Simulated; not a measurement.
CdCO3 (R-3c, No. 167), treated with PBEsol (plane waves, PAW).

Settings: plane-wave cutoff 520 eV, 8×8×8 k mesh, Fermi–Dirac smearing 0.01 eV, scalar-relativistic PAW data made under PBE.

Cell (measured lattice):

CdCO₃ is taken in the trigonal space group R-3c, hexagonal axes (No. 167), Pearson symbol hR10. Lattice parameters: a = 4.920 Å, b = 4.920 Å, c = 16.298 Å, α = 90.00°, β = 90.00°, γ = 120.00°. Cd on 6b sees 6 O at 2.289 Å (octahedral). O on 18e is surrounded by 1 C at 1.286 Å and 2 Cd at 2.289 Å (trigonal planar). C on 6a sees 3 O at 1.286 Å (trigonal planar). (Neighbours: up to the widest gap in distance over summed covalent radii, below 1.35, at either atom; cation-cation and far metal-metal contacts left out.)
(The calculation used a cell of 10 atoms; values per cell refer to that cell.)

Question: What does this level give for the band gap and smallest direct gap on the k points sampled?

Answer: 
* **band gap**: 2.82 eV
* **smallest direct gap on the k points sampled**: 3.75 eV

Note: cell and atoms aren't relaxed at this level (largest force component 0.24 eV/Å, pressure 1.1 GPa).

Spin–orbit coupling is not included.

Computed values are for the static lattice.

It cost around 60 core-seconds (rough) of CPU time.

The program is a code for electronic structure.
